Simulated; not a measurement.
## Mg2Si: pressure series

The parent structure is Mg2Si (space group Fm-3m, No. 225).

```xyz
3
Lattice="0.0000 3.1822 3.1822 3.1822 0.0000 3.1822 3.1822 3.1822 0.0000" Properties=species:S:1:pos:R:3 pbc="T T T"
Si     0.0000     0.0000     0.0000
Mg     1.5911     1.5911     1.5911
Mg     4.7733     4.7733     4.7733
```

Cell and atoms are relaxed at each pressure.

Levels (PAW, earlier PAW set): PBE (420 eV, no spin-orbit coupling); r2SCAN (500 eV, without spin-orbit coupling).

The base cell above is that of PBE; each level relaxes its own structures.

```tsv
case	lattice parameter a, PBE	lattice parameter a, r2SCAN
pressure −2 GPa	6.450 Å	___
pressure −1 GPa	6.405 Å	6.378 Å
pressure 3 GPa	6.259 Å	___
pressure 7 GPa	6.146 Å	6.134 Å
pressure 15 GPa	5.974 Å	___
pressure 30 GPa	5.750 Å	5.751 Å
pressure 50 GPa	5.547 Å	5.552 Å
pressure 75 GPa	5.367 Å	5.374 Å
pressure 100 GPa	5.230 Å	___
```

Q: Some entries are withheld; estimate them.

A: 
- pressure −2 GPa, lattice parameter a, r2SCAN: 6.419 Å
- pressure 3 GPa, lattice parameter a, r2SCAN: 6.241 Å
- pressure 15 GPa, lattice parameter a, r2SCAN: 5.969 Å
- pressure 100 GPa, lattice parameter a, r2SCAN: 5.238 Å

The two levels differ by at most about 0.031 Å. They put the cases in the same order.

The mesh was chosen for an insulator and is coarse for the gapless case. Load acts through the strain it causes; cell and atoms are relaxed under it. Stability against distortions was not tested. No other phases were tried under pressure. All final runs are without spin polarisation.
